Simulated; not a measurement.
**GaN (wurtzite type) under epitaxial strain on (0001)**

In-plane vectors held, the normal and the atoms relaxed at PBE; strains carry about 0.1 % of mesh error. Materials are held in the type named, stable or not.

Methods: PBE (plane waves to 420 eV, PAW); r2SCAN (plane waves to 500 eV, PAW); PBE with spin-orbit coupling (plane waves to 420 eV, PAW); HSE06 (plane waves to 420 eV, PAW); HSE06 with spin-orbit coupling (plane waves to 420 eV, PAW). Geometries and values that name no level are of the first. Values not marked SOC have no spin–orbit coupling; PBE gaps are too small against experiment. HSE06 ran on meshes of its own (9×9×4, 6×6×3); its edges and gaps are taken over the mesh and over extra points off it, mostly where PBE has its edges.

```
in-plane lattice of  strain a1 (%)  strain a2 (%)  strain along the normal (%)  PBE gap (eV)  HSE06 gap (eV)  HSE06+SOC gap (eV)
-------------------  -------------  -------------  ---------------------------  ------------  --------------  ------------------
AlN -3 %                     -5.65          -5.65                        +2.64          1.73            3.02                3.02
SiC                          -3.92          -3.92                        +1.81          1.79            3.07                3.07
AlN                          -2.73          -2.73                        +1.25          1.80            3.06                3.06
GaN -2 %                     -2.00          -2.00                        +0.91          1.79            3.04                3.04
GaN -1 %                     -1.00          -1.00                        +0.45          1.76            3.00                3.00
GaN +1 %                     +1.00          +1.00                        -0.45          1.61            2.82                2.82
ZnO                          +1.91          +1.91                        -0.85          1.49            2.69                   –
GaN +2 %                     +2.00          +2.00                        -0.89          1.47            2.67                2.67
GaN +3 %                     +3.00          +3.00                          ___          1.34            2.52                2.53
InN -3 %                     +7.93          +7.93                        -3.49          0.72               –                   –
InN -1 %                    +10.16         +10.16                          ___           ___               –                   –
InN                         +11.27         +11.27                        -5.10          0.39               –                   –
InN +3 %                    +14.61         +14.61                        -7.30          0.15               –                   –
```

Task: Some entries are withheld; supply them.

Result: 
- InN -1 %, PBE gap (eV): 0.49
- InN -1 %, strain along the normal (%): -4.54
- GaN +3 %, strain along the normal (%): -1.33
